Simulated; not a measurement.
Hypothetical wurtzite GeSe: thickness series

Take GeSe in the wurtzite structure (space group P6_3mc, No. 186; a hypothetical phase, not in the database extracts checked) as the base.

```
CELL_PARAMETERS angstrom
      4.79018     0.00000     0.00000
     -2.39509     4.14842     0.00000
      0.00000     0.00000     5.86250
ATOMIC_POSITIONS crystal
  Ge 0.66667 0.33333 0.03471
  Ge 0.33333 0.66667 0.53471
  Se 0.66667 0.33333 0.59049
  Se 0.33333 0.66667 0.09049
```

Cartesian axes are those of the cell as printed.

Free-standing slabs (4 atom(s) a layer) normal to the y axis with 15 Å of vacuum; in-plane cell held at bulk.

Computed with Kohn–Sham DFT with the PBE functional, run with PAW and 420 eV plane waves, spin-orbit coupling left out, earlier PAW set.

Notes on the quantities. layer's space group: with vacuum.

```tsv
change	gap character	change of the spacing d23 from its bulk value of 2.766 Å	thickness between the outermost nuclei	layer's space group
1 layer	…	–	1.55 Å	Pmn2_1 (No. 31)
2 layers	…	+0.8 %	5.50 Å	Pmc2_1 (No. 26)
3 layers	indirect, k = (0.429, 0, 0) in the run's primitive reciprocal basis → Z	…	9.64 Å	Pmn2_1 (No. 31)
4 layers	indirect, k = (0.429, 0, 0) in the run's primitive reciprocal basis → Z	…	13.79 Å	Pmc2_1 (No. 26)
```

Problem. What belongs in the blanks?

Solution. 
- 1 layer, gap character: indirect, Γ–X (75 % along) → Z
- 2 layers, gap character: indirect, X → Z
- 3 layers, change of the spacing d23 from its bulk value of 2.766 Å: +0.2 %
- 4 layers, change of the spacing d23 from its bulk value of 2.766 Å: +0.4 %

Whether these cells are dynamically stable was not tested. k-point labels follow each cell's own Brillouin zone.
